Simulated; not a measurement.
# What tensor shear ε_xy = +0.62 % does to WSi2

The parent structure is WSi2 (space group I4/mmm, No. 139; a = 3.229 Å, c = 7.870 Å; relaxed with 0.1 eV smearing). Axes: x, y, z lie along a, b, c of the conventional cell.

The change: tensor shear ε_xy = +0.62 % (engineering shear γ = 0.0124), atoms relaxed at fixed cell.

Level of theory: PBE, PAW, cutoff 420 eV, without spin-orbit coupling. k-mesh 25×25×25 (Γ-centred); smearing 0.1 eV (Fermi–Dirac).

The volume per atom stays 13.67 Å³ and the space group goes from I4/mmm (No. 139) to Fmmm (No. 69). The shortest interatomic distance remains 2.605 Å and the energy goes up by 1.3 meV/atom. The band gap stays zero and the stress (xx, yy, zz, yz, xz, xy; compression positive) comes out as (0.1, 0.1, 0.0, 0.0, 0.0, -2.5) GPa.

Final structure:

```yaml
crystal:
  lattice:
    - [-1.60445, 1.60445, 3.93486]
    - [1.60445, -1.60445, 3.93486]
    - [1.62447, 1.62447, -3.93486]
  atoms:
    - { symbol: W, position: [0.00000, 0.00000, 0.00000] }
    - { symbol: Si, position: [0.33452, 0.33452, 0.00000] }
    - { symbol: Si, position: [0.66548, 0.66548, 0.00000] }
```

The cells carry an imposed strain or load. Stability against distortions was not tested. The final runs are not spin-polarised.
